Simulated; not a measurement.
Structure of liquid or glassy (it is in mid-quench) Ga$_{24}$O$_{38}$Sn (periodic cell): The frame is taken from the quench, at a set temperature of 1740 K (mean kinetic temperature of the ramp that ends there 2128 K), run with the CHGNet potential and a short-range wall. O atoms were pushed apart under 1.9 Å during the dynamics, to hinder bonds among them. The volume is set by the preparation, not predicted. It is a model cell: composition and starting density were chosen by hand, and all elements were melted together. The stretch lasted under a few ps.

```xyz
63
Lattice="9.2362 0.0000 0.0000 0.0000 9.2362 0.0000 0.0000 0.0000 9.2362" Properties=species:S:1:pos:R:3 pbc="T T T"
Ga     4.9903     5.3339     1.1243
Ga     7.2066     7.3727     2.2800
Ga     4.6034     1.0581     2.5440
Ga     1.7354     0.9099     4.0228
Ga     5.6867     8.3953     8.3737
Ga     1.5284     7.6851     2.3028
Ga     8.6579     8.6562     5.4197
Ga     4.1184     2.4849     5.7296
Ga     1.2457     4.9772     0.0878
Ga     9.1150     7.3627     8.7289
Ga     5.0551     5.1297     6.2528
Ga     5.6954     8.0745     4.9430
Ga     2.0257     9.1604     7.0310
Ga     3.1670     7.3801     4.6793
Ga     6.9831     1.8148     1.0505
Ga     0.7011     1.0684     1.1976
Ga     2.7031     4.7212     3.0168
Ga     6.4321     3.8259     3.3580
Ga     3.2565     6.6746     8.8415
Ga     7.2814     1.3395     7.0480
Ga     1.2818     5.0812     5.5838
Ga     7.8508     3.9052     5.7530
Ga     7.0011     4.6198     8.5633
Ga     9.1660     3.6084     2.4157
O      8.8181     5.6772     6.0460
O      1.5389     1.1292     5.7127
O      1.4753     3.7883     4.2462
O      5.0831     6.4052     4.9489
O      1.9398     0.7374     9.1944
O      3.1615     4.7791     0.0165
O      6.1281     4.1072     5.2383
O      5.5163     5.8101     7.8384
O      0.4288     1.8380     2.9372
O      2.3479     0.2097     2.1177
O      7.3644     3.2413     7.4230
O      1.2029     7.9979     4.4721
O      2.5438     6.2605     5.9933
O      8.9668     8.3338     1.8174
O      8.5449     2.2762     0.8185
O      4.3156     3.8227     2.4917
O      3.9872     1.4957     7.3536
O      8.7281     5.4168     8.9071
O      0.4541     8.2296     7.0027
O      6.3961     1.9741     2.8819
O      1.2693     3.5508     8.1241
O      1.4942     7.0915     0.4665
O      4.4757     7.1151     0.7208
O      6.4014     5.6766     2.3068
O      3.7189     3.9248     6.7916
O      6.3763     8.8244     6.5720
O      3.4871     7.9415     7.7293
O      8.1300     3.7910     3.8849
O      1.1709     4.6642     1.9317
O      2.5416     6.4083     3.3378
O      7.1248     7.7365     0.2651
O      8.3788     1.1534     5.6172
O      4.0447     8.8549     4.2655
O      5.5226     0.0674     1.3157
O      5.7333     3.7299     0.2901
O      6.1349     1.2492     8.6435
O      3.7680     1.7676     4.1234
O      7.1408     8.2767     3.8870
Sn     3.0826     2.8274     8.4587
```

Calculation: PBE, scalar-relativistic without spin-orbit coupling (plane waves to 420 eV, PAW). Sampling: the zone centre alone; Fermi-Dirac width 0.1 eV; no spin polarisation.

Problem. What static pressure (without the ions' kinetic part) does the frame have on this sampling and cutoff?

Solution. 4.74 GPa

Problem. Which atoms bear the largest forces, and how large is the r.m.s. force component?

Solution. Ga15 (7.75 eV/Å along [-0.95, -0.32, 0.02]), O39 (5.18 eV/Å along [0.82, 0.55, -0.18]), O51 (4.82 eV/Å along [0.11, 0.78, -0.62]), Ga24 (4.68 eV/Å along [-0.11, -0.85, 0.52]), Ga17 (4.47 eV/Å along [0.20, -0.97, 0.17]), Ga18 (3.93 eV/Å along [-0.94, 0.15, -0.31]), O29 (3.91 eV/Å along [0.13, 0.32, -0.94]), O43 (3.57 eV/Å along [-0.59, -0.38, 0.71]). The r.m.s. component is 1.56 eV/Å.
